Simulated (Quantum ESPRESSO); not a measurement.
Output of a Quantum ESPRESSO run (abridged):

```
     G-vector sticks info
     --------------------
     sticks:   dense  smooth     PW     G-vecs:    dense   smooth      PW
     Sum        4545    2255    723               129095    45575    8193

     bravais-lattice index     =           11
     lattice parameter (alat)  =       7.4471  a.u.
     unit-cell volume          =    1335.2954 (a.u.)^3
     number of atoms/cell      =           13
     number of atomic types    =            3
     number of electrons       =       104.00
     number of Kohn-Sham states=           60
     kinetic-energy cutoff     =      40.0000  Ry
     charge density cutoff     =     320.0000  Ry
     scf convergence threshold =      1.0E-10
     mixing beta               =       0.3000
     number of iterations used =            8  plain     mixing
     Exchange-correlation= SLA  PW   PSX  PSC
                           (   1   4  10   8   0   0   0)

     crystal axes: (cart. coord. in units of alat)
               a(1) = (   0.500000   0.509334   3.173838 )
               a(2) = (  -0.500000   0.509334   3.173838 )
               a(3) = (  -0.500000  -0.509334   3.173838 )

     reciprocal axes: (cart. coord. in units 2 pi/alat)
               b(1) = (  1.000000  0.000000  0.157538 )
               b(2) = ( -1.000000  0.981673  0.000000 )
               b(3) = (  0.000000 -0.981673  0.157538 )

     ./ta_pbesol_v1.uspp.F.UPF
     Pseudo is Ultrasoft + core correction, Zval = 13.0
     Using radial grid of  921 points,  7 beta functions with:
     Q(r) pseudized with  6 coefficients,  rinner =    1.300   1.300   1.300
                                                       1.300   1.300   1.300
                                                       1.300

     ./o_pbesol_v1.2.uspp.F.UPF
     Pseudo is Ultrasoft + core correction, Zval =  6.0
     Using radial grid of  737 points,  5 beta functions with:
   [... lines left out ...]
         6        O      tau(   6) = (   0.0000000  -0.5093343   0.0000000  )
         7        O      tau(   7) = (   0.0000000   0.0000000   0.4929605  )
         8        O      tau(   8) = (   0.0000000   0.0000000   5.8547150  )
         9        F      tau(   9) = (   0.0000000  -0.5093343   0.9926495  )
        10        F      tau(  10) = (  -0.5000000   0.0000000   2.1811883  )
        11        F      tau(  11) = (   0.0000000   0.0000000   1.4689156  )
        12        F      tau(  12) = (   0.0000000   0.0000000   4.8787599  )
        13        F      tau(  13) = (  -0.5000000   0.0000000   0.0000000  )

     number of k points=    46
                       cart. coord. in units 2pi/alat
        k(    1) = (   0.0000000   0.0000000   0.0000000), wk =   0.0092593
        k(    2) = (   0.0000000  -0.1636122   0.0262563), wk =   0.0370370
        k(    3) = (   0.0000000  -0.3272245   0.0525127), wk =   0.0370370
   [... 43 lines left out ...]

     Dense  grid:   129095 G-vectors     FFT dimensions: ( 144, 144, 144)

     Smooth grid:    45575 G-vectors     FFT dimensions: ( 100, 100, 100)

     Initial potential from superposition of free atoms

     starting charge     103.9969, renormalised to     104.0000

     negative rho (up, down):  2.822E-01 0.000E+00
     Self-consistent Calculation

     iteration #  1     ecut=    40.00 Ry     beta= 0.30
     Davidson diagonalization with overlap
     ethr =  1.00E-02,  avg # of iterations =  2.0

     negative rho (up, down):  2.854E-01 0.000E+00

     total energy              =    -829.41681623 Ry
     estimated scf accuracy    <       4.45376340 Ry

     iteration #  2     ecut=    40.00 Ry     beta= 0.30
     Davidson diagonalization with overlap
     ethr =  4.28E-03,  avg # of iterations =  2.2

     negative rho (up, down):  2.884E-01 0.000E+00

     total energy              =    -830.20149943 Ry
     estimated scf accuracy    <       0.12616413 Ry

     iteration #  3     ecut=    40.00 Ry     beta= 0.30
     Davidson diagonalization with overlap
     ethr =  1.21E-04,  avg # of iterations =  4.1

     negative rho (up, down):  2.907E-01 0.000E+00

     total energy              =    -830.23059158 Ry
     estimated scf accuracy    <       0.07556783 Ry

   [... 10 blocks of this kind left out ...]

     iteration # 14     ecut=    40.00 Ry     beta= 0.30
     Davidson diagonalization with overlap
     ethr =  2.46E-12,  avg # of iterations =  4.2

     negative rho (up, down):  2.957E-01 0.000E+00

     total energy              =    -830.23971623 Ry
     estimated scf accuracy    <          4.0E-10 Ry

     iteration # 15     ecut=    40.00 Ry     beta= 0.30
     Davidson diagonalization with overlap
     ethr =  3.88E-13,  avg # of iterations =  3.6

     negative rho (up, down):  2.957E-01 0.000E+00
     End of self-consistent calculation

          k = 0.0000 0.0000 0.0000 (  5739 PWs)   bands (ev):

   -64.0596 -64.0596 -64.0383 -30.8387 -30.7957 -30.7956 -30.5757 -30.5641
   -30.4502 -30.3914 -30.3909 -30.3664 -20.5539 -20.0750 -20.0741 -17.1260
   -16.9080 -12.8091 -12.6642 -12.5907 -12.3375 -11.8896  -1.9643  -1.7270
    -1.7186  -1.3484  -1.2342  -1.1942  -0.8327  -0.7688  -0.7567  -0.7428
    -0.0981   0.8981   1.0193   1.1681   1.4744   1.6142   1.6682   1.7645
     2.0141   2.2708   2.2717   2.9291   2.9570   3.0696   3.1093   3.1103
     3.1421   3.2435   3.3436   3.4479   6.0266   6.1035   6.1082   6.6635
     6.7055   7.6967   7.9458   8.9048

          k = 0.0000-0.1636 0.0263 (  5726 PWs)   bands (ev):

   -64.0594 -64.0594 -64.0383 -30.8412 -30.8411 -30.8378 -30.5749 -30.5629
   -30.4493 -30.3903 -30.3901 -30.3842 -20.5522 -19.8772 -19.8763 -17.1104
   -16.9216 -12.7767 -12.6601 -12.5481 -12.1592 -11.8851  -2.4509  -2.4455
    -1.9571  -1.3612  -1.2313  -1.2285  -1.0998  -0.9783  -0.8999  -0.8910
    -0.0992   1.0572   1.0649   1.0992   1.3407   1.4562   1.5511   1.7052
     1.7449   2.0859   2.2359   2.5200   2.6922   2.9123   2.9803   3.1009
     3.1326   3.1978   3.2657   3.5409   6.4604   6.4645   6.7174   6.8296
     7.1176   7.8925   7.9585   8.9099

   [... 44 blocks of this kind left out ...]

     highest occupied, lowest unoccupied level (ev):     3.8474    6.0266

!    total energy              =    -830.23971624 Ry
     estimated scf accuracy    <          4.8E-11 Ry

     The total energy is the sum of the following terms:
     one-electron contribution =    -430.43714258 Ry
     hartree contribution      =     254.34666322 Ry
     xc contribution           =    -207.47339473 Ry
     ewald contribution        =    -446.67584215 Ry

     convergence has been achieved in  15 iterations

     negative rho (up, down):  2.957E-01 0.000E+00

     Forces acting on atoms (cartesian axes, Ry/au):

     atom    1 type  1   force =     0.00000000    0.00000000    0.00000000
     atom    2 type  1   force =    -0.00000000    0.00000000    0.00725235
     atom    3 type  1   force =     0.00000000   -0.00000000   -0.00725235
     atom    4 type  2   force =     0.00000000    0.00000000   -0.00176254
     atom    5 type  2   force =    -0.00000000    0.00000000    0.00176254
     atom    6 type  2   force =     0.00000000    0.00000000    0.00000000
     atom    7 type  2   force =    -0.00000000    0.00000000    0.00001350
     atom    8 type  2   force =     0.00000000    0.00000000   -0.00001350
     atom    9 type  3   force =     0.00000000    0.00000000   -0.00004218
     atom   10 type  3   force =     0.00000000    0.00000000    0.00004218
     atom   11 type  3   force =     0.00000000   -0.00000000   -0.02408184
     atom   12 type  3   force =    -0.00000000    0.00000000    0.02408184
     atom   13 type  3   force =    -0.00000000    0.00000000   -0.00000000

     Total force =     0.035655     Total SCF correction =     0.000018

     negative rho (up, down):  2.957E-01 0.000E+00
          total   stress  (Ry/bohr**3)                   (kbar)     P=      -52.18
  -0.00034125   0.00000000   0.00000000          -50.20        0.00        0.00
   0.00000000  -0.00032830  -0.00000000            0.00      -48.29       -0.00
  -0.00000000   0.00000000  -0.00039465           -0.00        0.00      -58.05

   JOB DONE.
```

**Question.** What input produced this log?

**Answer.** Other spellings and defaults could give the same log, and not every line can be read from it. The input that was run (DFT, PBEsol, plane waves, GBRV 1.5 ultrasoft (PBESOL) pseudopotentials):

```fortran
&CONTROL
 calculation = 'scf'
 outdir = './tmp/'
 pseudo_dir = './'
 tprnfor = .true.
 tstress = .true.
/
&SYSTEM
 ibrav = 11
 A = 3.9408300000
 B = 4.0144000000
 C = 25.0151100000
 nat = 13
 ntyp = 3
 ecutwfc = 40
 ecutrho = 320
 occupations = 'fixed'
 nbnd = 60
/
&ELECTRONS
 conv_thr = 1.0d-10
 mixing_beta = 0.3
/
ATOMIC_SPECIES
Ta   180.9479  ta_pbesol_v1.uspp.F.UPF
O     15.9990  o_pbesol_v1.2.uspp.F.UPF
F     18.9984  f_pbesol_v1.4.uspp.F.UPF
ATOMIC_POSITIONS {crystal}
Ta    0.0000000000    0.0000000000    0.0000000000
Ta    0.1551500000    0.0000000000    0.1551500000
Ta    0.8448500000    0.0000000000    0.8448500000
O     0.3458400000   -0.5000000000    0.8458400000
O    -0.3458400000    0.5000000000    0.1541600000
O     0.0000000000   -0.5000000000    0.5000000000
O     0.0776600000    0.0000000000    0.0776600000
O     0.9223400000    0.0000000000    0.9223400000
F     0.1563800000   -0.5000000000    0.6563800000
F    -0.1563800000    0.5000000000    0.3436200000
F     0.2314100000    0.0000000000    0.2314100000
F     0.7685900000    0.0000000000    0.7685900000
F    -0.5000000000    0.5000000000    0.0000000000
K_POINTS {automatic}
6 6 6  0 0 0
```

The starting cell comes from a database of computed structures (which also holds hypothetical and non-ambient phases and stackings), without a prior relaxation at this level. Spin-orbit coupling is off. With a pressure of about -5 GPa the cell is away from its equilibrium volume at this level.
